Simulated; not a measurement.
Consider this model of amorphous Ta$_{18}$O$_{40}$.

```xyz
58
Lattice="9.4016 0.1450 -0.1732 0.1450 9.5640 -0.0935 -0.1732 -0.0935 9.6714" Properties=species:S:1:pos:R:3 pbc="T T T"
Ta     5.5214     8.9482     4.0658
Ta     5.8687     3.4149     7.2431
Ta     0.5315     5.1870     9.1694
Ta     0.2116     1.6868     7.7992
Ta     7.6436     4.4419     2.7340
Ta     6.3369     5.7483     0.4462
Ta     3.2724     0.1459     7.9776
Ta     4.6020     5.4019     4.7972
Ta     1.9663     7.1298     6.9198
Ta     0.3641     2.1107     4.0432
Ta     6.4788     0.1709     7.5870
Ta     7.5643     0.4795     1.6326
Ta     2.7768     5.3378     1.4145
Ta     1.3604     8.1430     0.3307
Ta     3.3361     1.5516     2.0333
Ta     1.8622     8.3324     3.6060
Ta     7.7834     6.4035     7.6905
Ta     3.6316     2.9890     8.8216
O      6.8161     0.5746    -0.0910
O      2.1207     9.0709     6.5775
O      4.5229     6.0955     0.9779
O      4.8107     1.6482     7.6372
O      2.8267     8.1099     8.8104
O      8.1314     2.0508     2.6765
O      3.6151     3.3905     1.2557
O      9.2270     9.1548     1.2368
O      2.1169     2.2909     3.3631
O      7.4159     1.9384     7.3660
O      6.7940     5.1171     6.7134
O      0.0483     3.3086     8.6001
O      0.3143     6.0716     7.1563
O      1.3313     7.2197     4.9917
O      0.5377     0.2234     8.9454
O      3.7332     1.2272     0.0890
O      2.2154     1.9817     7.7095
O      4.9644     8.7449     7.3409
O      4.8655     1.0339     2.9200
O      6.8264     8.8199     2.6552
O      6.3764     7.0986     8.9496
O      9.0606     7.0801     9.3670
O      7.4713     6.1761     2.0185
O      1.9413     7.1149     2.0821
O      5.5427     7.1089     4.5542
O      6.2092     0.2949     5.4998
O      4.6580     3.7533     5.8193
O      0.4594     0.1459     3.9245
O      0.2381     1.9743     5.8803
O      3.4634     6.1768     6.2790
O      3.5611     8.8739     4.1779
O      7.8820     8.4270     7.2261
O      2.4364     9.5557     1.7147
O      0.9040     4.6562     1.3702
O      9.2333     4.1020     3.7895
O      3.3684     5.3073     3.4370
O      7.0006     3.8660     1.0842
O      6.1647     4.5173     3.8376
O      5.2703     4.2435     8.8952
O      2.4741     4.5470     8.8886
```

These are PBE, scalar-relativistic without spin-orbit coupling (plane waves to 420 eV, PAW) values and carry that method's errors. The usual formal charges leave 10 electrons over, and on a 2×2×2 mesh, without spin polarisation, no gap is found at the Fermi energy.

Preparation: random packing, a CHGNet melt and quench, and a DFT relaxation. O atoms were pushed apart under 1.9 Å during the dynamics, to hinder bonds among them. The hot cell started wider than the set density and was brought back towards it in steps. It is the lowest in DFT energy of 2 quenches. It is a model cell: composition and starting density were chosen by hand, and all elements were melted together. No dispersion term was used. Its density started from a set value of 7.41 and ended at 7.45 g/cm³. The simulated quench (nominally 57 K/ps over its main leg) is rapid and tends to freeze in more defects than a deposited or slowly cooled glass has. One small periodic cell is one sample of the glass; other quenches scatter about these values. Volume and shape were free in the relaxation. Stress components on the final sampling reach 1.2 GPa. On a 2×2×2 Γ-centred mesh force components of up to 0.32 eV/Å stay, since the relaxation ran on the zone centre alone. Cycles of charging lowered its energy after that relaxation.

Neighbours within Ta-Ta 3.12 Å, Ta-O 2.56 Å, O-O 1.58 Å count as bonded. Two cations that share two anions don't count as bonded, nor two that share one unless they lie closer than Ta-Ta 3.04 Å. This is a counting rule, not a test of bonding: it leaves out several Ta pairs that share two O and lie closer than the pair it counts, such as Ta3-Ta13 and Ta2-Ta18, and the electrons left over may well bind such pairs.

**Question.** Give the coordination numbers, mean bond lengths and angles.

**Answer.** 
```yaml
Mean coordination of Ta by anions: 5.22 (1 with 4, 12 with 5, 5 with 6); 1 close contact between two Ta besides
Mean coordination of O: 2.35 (27 with 2, 12 with 3, 1 with 4)
Mean Ta-O bond: 2.008 Å (spread 0.127 Å, 94 counted)
Mean Ta-Ta close contact: 3.012 Å (spread 0.000 Å, 1 counted)
Bond angle at Ta: mean 104.5°, spread 27.2°
Bond angle at O: mean 122.8°, spread 25.6°
```

**Question.** List the pairs of like atoms that count as bonded by the rules above.

**Answer.** Ta6-Ta17 (3.01 Å).
